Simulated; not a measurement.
Base system: CaCl2 (space group Pnnm, No. 58; a = 6.197 Å, b = 6.420 Å, c = 4.125 Å).

Now apply this change: every lattice vector is stretched by 1.90 %, atoms relaxed at fixed cell.

Levels (PAW): PBEsol (420 eV, without spin-orbit coupling); r2SCAN (500 eV, no SOC).

The geometry is relaxed with PBEsol.

PBEsol band gap: 5.26 eV
PBEsol gap character: direct at Γ
PBEsol pressure: -1.40 GPa

Question: What does r2SCAN give at this geometry for the band gap, gap character and pressure?

Answer: The band gap grows by 0.69 eV, from 5.26 eV to 5.95 eV; the gap character is still direct at Γ; the pressure rises by 0.84 GPa to -0.56 GPa.

Single points use the geometry relaxed with PBEsol. Their cutoffs differ, which shifts pressures a little. The cells carry an imposed strain or load. No phonon test of stability was made.
